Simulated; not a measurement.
We look at the formation energy of LiBe (Fd-3m) from the elements. Reaction: Be (hcp) + Li (bcc) → LiBe (Fd-3m). The sign is products less reactants. The value is per atom of the solid.

LiBe (Fd-3m), 4 atoms in the cell; this is a structure built by hand that this text hasn't matched to a measured one, k-point mesh 14×14×14 on the run's own vectors.
```xyz
4
Lattice="0.0000 2.8021 2.8021 2.8021 0.0000 2.8021 2.8021 2.8021 0.0000" Properties=species:S:1:pos:R:3 pbc="T T T"
Li     0.0000     0.0000     0.0000
Li     1.4010     1.4010     1.4010
Be     2.8021     2.8021     2.8021
Be     4.2031     4.2031     4.2031
```

Be (hcp, P6₃/mmc), 2 atoms in the cell, k-point mesh 30×30×16 on the run's own vectors. Conventional cell: a = 2.2644 Å, b = 2.2644 Å, c = 3.5629 Å, α = 90.00°, β = 90.00°, γ = 120.00°.

Li (bcc, Im-3m), 1 atom in the cell, k-point mesh 24×24×24 on the run's own vectors. Conventional cell: a = 3.439 Å, b = 3.439 Å, c = 3.439 Å, α = 90.00°, β = 90.00°, γ = 90.00°.

Plane-wave PAW calculations with the program, its default PAW set, cutoff 420 eV, 500 eV for r2SCAN. The structures are at rest with PBE; other levels are single points on them. Neutral cells; Fermi-Dirac smearing of at most 0.10 eV in the solids, energies taken to zero width. The lattices are those relaxed with PBE, so at other levels the solids can be strained, which adds to the spread. A dispersion term (D3(BJ), or D4 for r2SCAN) was computed beside these levels and is taken off wherever the name lacks it. No zero-point or thermal terms.

**Question.** Give the value at the level r2SCAN.

**Answer.** 0.24 eV/atom, for Be (hcp) + Li (bcc) → LiBe (Fd-3m).

**Question.** How does the value move with the functional?

**Answer.** 
```json
[
 {"Method": "PBE", "value (eV/atom)": "0.22", "less r2SCAN": "-0.02"}
]
```

The levels shown span only 0.02 eV/atom, too little to tell them apart.
